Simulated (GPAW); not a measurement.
Input and output of a self-consistent single point for GeTe (P1, 2 atoms in the cell) (GPAW).

Method of the run: PBE, GPAW PAW datasets PBE (gpaw-data 1.0.1) (plane waves; GPAW 25.7.0).

The change in words: atoms moved at random. Reference geometry:
```
CELL_PARAMETERS angstrom
      2.06852     1.19426     3.63341
     -2.06852     1.19426     3.63341
      0.00000    -2.38853     3.63341
ATOMIC_POSITIONS crystal
  Ge 0.99223 0.99223 0.99223
  Te 0.52878 0.52878 0.52878
```

Reference input (self-consistent single point, DFT PBE, plane waves, GPAW PAW datasets PBE (gpaw-data 1.0.1)): mode = pw; ecut = 600 eV; xc = PBE; kpts = 8 8 8; mesh shift (steps) = 0 0 0; occupations.name = fermi-dirac; occupations.width = 0 eV; nbands = -6; convergence.bands = -4; symmetry.symmorphic = false; symmetry.tolerance = 0.0005; maxiter = 150. This run's input differs from it in these lines:

```diff
@@ -8,4 +8,4 @@
                     [0.000000, -2.388525, 3.633407]],
-              positions=[[-0.000000, -0.000001, 10.815526],
-                         [0.000000, -0.000001, 5.763786]],
+              positions=[[0.010953, -0.000265, 10.834365],
+                         [-0.010953, 0.000263, 5.744947]],
               pbc=True)
```

Log, with long lists cut:

```
     iter     time        total  log10-change:
                         energy   eigst   dens
iter:   1 --:--:--    -7.898535   +0.14
iter:   2 --:--:--    -7.901755   -0.58  -1.26
iter:   3 --:--:--    -7.900408c  -2.02  -1.28
iter:   4 --:--:--    -7.902544c  -3.23  -1.68
iter:   5 --:--:--    -7.900094c  -3.68  -1.89
iter:   6 --:--:--    -7.900131c  -5.22  -2.51
iter:   7 --:--:--    -7.900110c  -5.19  -2.62
iter:   8 --:--:--    -7.900109c  -5.83  -3.05
iter:   9 --:--:--    -7.900106c  -6.21  -3.24
iter:  10 --:--:--    -7.900106c  -7.39  -3.77
iter:  11 --:--:--    -7.900106c  -8.00c -4.14c
Converged after 11 iterations.

Dipole moment: (-0.287339, 0.006585, 2.125645) |e|*Ang

Energy contributions relative to reference atoms: (reference = -241888.321286)

Kinetic:        +16.144852
Potential:      -15.825282
External:        +0.000000
XC:              -8.360798
Entropy (-ST):   +0.000000
Local:           +0.141123
SIC:             +0.000000
--------------------------
Free energy:     -7.900106
Extrapolated:    -7.900106

Showing only first 2 kpts
 Kpt  Band  Eigenvalues  Occupancy
  0     3      4.65767    2.00000
  0     4      4.71831    2.00000
  0     5      8.99212    0.00000
  0     6      9.60653    0.00000

  1     3      4.62899    2.00000
  1     4      5.02961    2.00000
  1     5      8.78723    0.00000
  1     6      9.23972    0.00000

Fermi level: 6.64030

Gap: 0.424 eV
Transition (v -> c):
   [... lines left out ...]
Direct gap: 0.697 eV
Transition at: (s=0, k=226, n=4, [0.50, 0.00, 0.00])
Energy (eV): -7.900106

Forces in eV/Ang:
  0 Ge   -0.04978   -0.00002    0.17362
  1 Te    0.05057    0.00001   -0.18466

Stress tensor:
    -0.016523    -0.000552     0.001601
    -0.000552    -0.016475    -0.000012
     0.001601    -0.000012    -0.009609
Stress (GPa, Voigt): [-2.6472e+00 -2.6395e+00 -1.5395e+00 -1.9000e-03  2.5650e-01 -8.8500e-02]
```

The run converged in 11 iterations. GPAW prints stress with tension positive. Against the reference run the free energy goes down by 4.6 meV/atom, the pressure goes from 2.74 to 2.28 GPa, the largest force goes from 0.360 to 0.191 eV/Å and the gap on the mesh goes from 0.466 to 0.424 eV.

The starting cell comes from a database of computed structures (which also holds hypothetical and non-ambient phases and stackings), without a prior relaxation at this level. Its lattice was rescaled by a random factor within 2.5 % of one. For this run, on top of that: atoms moved at random. Spin-orbit coupling is off.

Cost on one core of a shared machine: roughly 90 s.
